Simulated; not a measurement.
Start of a relaxation of (Sc,Y)Si alloy cell ScYSi2 (CrB type start), prepared with a machine-learned potential:

```yaml
crystal:
  lattice:
    - [-2.04098, 5.14779, -3.81360]
    - [2.04556, -5.14828, -3.81683]
    - [-6.14912, -5.15587, 0.00349]
  atoms:
    - { symbol: Sc, position: [0.35465, 0.88938, 0.17910] }
    - { symbol: Y, position: [0.86010, 0.39256, 0.17867] }
    - { symbol: Y, position: [0.10703, 0.14040, 0.67376] }
    - { symbol: Y, position: [0.61145, 0.64231, 0.67683] }
    - { symbol: Sc, position: [0.39520, 0.35741, 0.32186] }
    - { symbol: Sc, position: [0.88934, 0.85695, 0.31554] }
    - { symbol: Sc, position: [0.14798, 0.60824, 0.82680] }
    - { symbol: Y, position: [0.64026, 0.10514, 0.82283] }
    - { symbol: Si, position: [0.56130, 0.68157, 0.04739] }
    - { symbol: Si, position: [0.07180, 0.18065, 0.04583] }
    - { symbol: Si, position: [0.31192, 0.93273, 0.52883] }
    - { symbol: Si, position: [0.82269, 0.43804, 0.53528] }
    - { symbol: Si, position: [0.18492, 0.57254, 0.45858] }
    - { symbol: Si, position: [0.67460, 0.06507, 0.45354] }
    - { symbol: Si, position: [0.93901, 0.81919, 0.96684] }
    - { symbol: Si, position: [0.42773, 0.31780, 0.96832] }
```

Level of theory: PBE (plane waves to 420 eV, PAW). Scalar-relativistic, without spin–orbit coupling. Its k-point mesh 5×5×4, Fermi–Dirac width 0.05 eV.

Held fixed: nothing of the cell; free forces relaxed under 0.03 eV/Å.

What does it relax into, and how much energy is released?

The energy falls by 0.117 eV, and the end has space group P1.

```yaml
crystal:
  lattice:
    - [-2.07511, 5.12924, -3.75479]
    - [2.07641, -5.13193, -3.75916]
    - [-6.21753, -5.12674, -0.00073]
  atoms:
    - { symbol: Sc, position: [0.35259, 0.89593, 0.18130] }
    - { symbol: Y, position: [0.85749, 0.39446, 0.17941] }
    - { symbol: Y, position: [0.10467, 0.14545, 0.67624] }
    - { symbol: Y, position: [0.60693, 0.64378, 0.68096] }
    - { symbol: Sc, position: [0.39698, 0.35248, 0.32092] }
    - { symbol: Sc, position: [0.89510, 0.85458, 0.31611] }
    - { symbol: Sc, position: [0.14794, 0.60425, 0.82053] }
    - { symbol: Y, position: [0.64281, 0.10462, 0.82147] }
    - { symbol: Si, position: [0.56036, 0.68286, 0.04812] }
    - { symbol: Si, position: [0.07164, 0.18206, 0.04548] }
    - { symbol: Si, position: [0.30985, 0.93219, 0.53210] }
    - { symbol: Si, position: [0.81944, 0.43914, 0.53393] }
    - { symbol: Si, position: [0.18728, 0.57111, 0.45494] }
    - { symbol: Si, position: [0.67699, 0.06432, 0.45381] }
    - { symbol: Si, position: [0.94049, 0.81660, 0.96623] }
    - { symbol: Si, position: [0.42943, 0.31618, 0.96845] }
```
